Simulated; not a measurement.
# Mg3SiO (model structure, from the Mg3SbN type, Pm-3m, No. 221): band gap by level of theory

No measured value is used here.

```
level (code)        value (eV)
---------------  -------------
LDA              0.00
PBE              0.00
PBEsol           0.00
r²SCAN           0.00
HSE06   0.16 (direct)
```

Computed values are for a static lattice. A gap of zero means that the bands touch or overlap; how far they overlap is not shown.  HSE06: PBE has no gap here, and a hybrid on a coarse mesh can open a false one. Values are at the PBEsol cell. Cutoffs and k meshes differ between the levels. The program's density-functional and Hartree–Fock values are scalar-relativistic unless marked +SOC, with PAW data made under PBE.

A model structure was made by putting elements into a prototype or built by hand; it is no filed structure, need not be a known phase, and can be a saddle point held by its symmetry.

The program is a first-principles code.
